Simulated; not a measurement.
Consider Y in the hcp (Mg type) structure (space group P6_3/mmc, No. 194; a = 3.652 Å, c = 5.703 Å; relaxed with 0.1 eV smearing). Axes: x lies along a and z along c of the hexagonal cell.

(Cell as relaxed with PBE.)

Levels (PAW, earlier PAW set): PBE (420 eV, no SOC); r2SCAN (500 eV, no SOC).

Each level relaxes its own structure.

| base | PBE | r2SCAN |
|---|---|---|
| volume per atom | 32.94 Å³ | 33.57 Å³ |
| lattice parameter a | 3.652 Å | 3.681 Å |
| band gap | zero | zero |

The change: tensor shear ε_xz = +0.72 % (engineering shear γ = 0.0144), atoms relaxed at fixed cell.

```tsv
quantity	PBE	r2SCAN
stress (xx, yy, zz, yz, xz, xy; compression positive)	(0.0, 0.0, 0.0, 0.0, -0.4, 0.0) GPa	(0.0, 0.0, 0.0, 0.0, -0.3, 0.0) GPa
energy relative to the base (free energy F)	+0.5 meV/atom	+0.5 meV/atom
shortest interatomic distance	3.525 Å	3.542 Å
```

PBE's shortest interatomic distance lies 0.017 Å below r2SCAN's (0.5 %); the two agree on the energy relative to the base. Neither level is exact; r2SCAN is the comparison here, not a measurement.

The cells carry an imposed strain or load. No phonon test of stability was made. The final runs are not spin-polarised.
